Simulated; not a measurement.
# PbF2 under a change: biaxial strain +0.83 %, plane normal [111], relaxed out of plane

The reference is PbF2 in the fluorite structure (space group Fm-3m, No. 225; a = 6.001 Å). Axes: x, y, z lie along the cube axes.

Perturbation: biaxial strain +0.83 %, plane normal [111], relaxed out of plane (Cartesian); in-plane vectors clamped, the third vector and the atoms free.

The values are results of PBE, spin-orbit coupling left out, not measurements. k-mesh 10×10×10 (Γ-centred); smearing 0.05 eV (Fermi–Dirac).

```json
[
 {"quantity": "volume per atom", "base": "18.01 Å³", "changed": "18.14 Å³", "shift": "+0.13 Å³"},
 {"quantity": "energy relative to the base (free energy F)", "base": "0 meV/atom", "changed": "+0.6 meV/atom", "shift": "+0.6 meV/atom"},
 {"quantity": "band gap", "base": "4.42 eV", "changed": "4.42 eV", "shift": "0.00 eV"},
 {"quantity": "gap character", "base": "–", "changed": "indirect, T → F", "shift": "–"},
 {"quantity": "smallest direct gap", "base": "4.56 eV", "changed": "4.56 eV", "shift": "0.00 eV"},
 {"quantity": "electron mass", "base": "2.5 mₑ along k, 0.51 mₑ across (at X)", "changed": "2.4 mₑ along k, 0.51 mₑ across (at X)", "shift": "–"},
 {"quantity": "valley order (the lowest conduction-band minima on the path, energy above the VBM, named in the base's zone)", "base": "X along ⟨100⟩ 4.42 eV; L along ⟨111⟩ 5.03 eV; a point along ⟨110⟩, about 0.6 Å⁻¹ from Γ 5.40 eV", "changed": "X along [001] 4.42 eV; L along [1-11] 5.00 eV; L along [111] 5.10 eV; a point along [01-1], about 0.6 Å⁻¹ from Γ 5.39 eV", "shift": "–"},
 {"quantity": "out-of-plane strain", "base": "–", "changed": "-0.92 %", "shift": "–"},
 {"quantity": "ratio −ε⊥/ε∥", "base": "–", "changed": "1.11", "shift": "–"},
 {"quantity": "mean in-plane stress (compression positive)", "base": "–", "changed": "-0.7 GPa", "shift": "–"}
]
```

Final structure (turned so that z lies along the plane normal):

```xyz
3
Lattice="4.2784 0.0000 0.0000 2.1392 3.7052 0.0000 2.1392 -1.2351 3.4327" Properties=species:S:1:pos:R:3 pbc="T T T"
Pb     0.0000     0.0000     0.0000
F      4.2784     0.0000     2.5854
F      4.2784     2.4701     0.8473
```

With Pb present, leaving out spin-orbit coupling can change the band edges. Effective masses come from finite differences of ±0.01 Å⁻¹. Along k means along the line from Γ to the band edge. Whether these cells are dynamically stable was not tested. Labels are those of the standard path for the cell's own space group.
